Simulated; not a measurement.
**PbSe, response to strain**

Take PbSe in the rock salt structure (space group Fm-3m, No. 225; a = 6.2178 Å) as the base. Axes: x, y, z lie along the cube axes.

Strains are applied to the cell and any free atomic positions relax.

Level of theory: Kohn–Sham DFT with the PBE functional, run with PAW and 420 eV plane waves, no spin-orbit coupling.

Candidates:
(a) uniaxial strain ε_zz = +2.00 %
(b) uniaxial strain ε_zz = −2.00 %
(c) uniaxial strain ε_zz = +2.50 %

Notes on the quantities. energy relative to the base: free energy F.

Q: Order them by energy relative to the base, lowest first.

A: (a) uniaxial strain ε_zz = +2.00 % (+4.0 meV/atom), (b) uniaxial strain ε_zz = −2.00 % (+4.7 meV/atom), (c) uniaxial strain ε_zz = +2.50 % (+6.1 meV/atom)

Whether these cells are dynamically stable was not tested.
